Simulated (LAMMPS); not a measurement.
LAMMPS 22 Jul 2025, classical MD, Tersoff (SiO.tersoff): SiO2, 12288 atoms.

```yaml
task: MD, nve
potential: Tersoff, SiO.tersoff
copies_of_the_repeat_unit: 8×8×8
shape (slab and sphere leave vacuum in the box): bulk
neighbor_skin: 2 Å
neigh_modify: every 1 delay 0 check yes
newton: on (default)
atom_modify sort (bins of 2 Å where set): 1000 (default)
comm_style: brick (default)
box: 58.4 × 58.4 × 58.4 Å
start: generated ideal β-cristobalite lattice, warmed in an untimed run
```

All runs start from one configuration, warmed at this fixed volume for 1000 steps under a thermostat at 600 K. The run at the shortest step has a mean temperature of 602 K and a mean pressure of -0.2 GPa.

Each run covers about 2.0 ps at constant energy (mean temperature 602 K at the shortest step); σ is the standard deviation over the printed steps. One run each, on a shared machine, so no times are given.

Steps tried: 0.5 fs, 1 fs, 2 fs, 2.5 fs, 4 fs, 5 fs, 8 fs, 10 fs, 16 fs, 20 fs, 32 fs.

Problem. Up to which step does the ratio σ(E total)/σ(E kinetic) stay under 1 %, and what happens beyond?

Solution. 1 fs. The run fails or blows up at 8 fs, 10 fs, 16 fs, 20 fs, 32 fs.

```
time step  σ(E total)/σ(E kinetic)  last minus first total energy (meV/atom)  mean temperature (K)
---------  -----------------------  ----------------------------------------  --------------------
0.5 fs                      0.0012                               under 0.001                   602
1 fs                        0.0051                               under 0.001                   602
2 fs                         0.023                                    +0.036                   598
2.5 fs                        0.21                                     +0.28                   595
4 fs                          0.15                                     +0.59                   584
5 fs                          0.41                                      +1.8                   573
8 fs             stops: Lost atoms                                         —                     —
10 fs            stops: Lost atoms                                         —                     —
16 fs            stops: Lost atoms                                         —                     —
20 fs            stops: Lost atoms                                         —                     —
32 fs            stops: Lost atoms                                         —                     —
```

The bar is a choice.
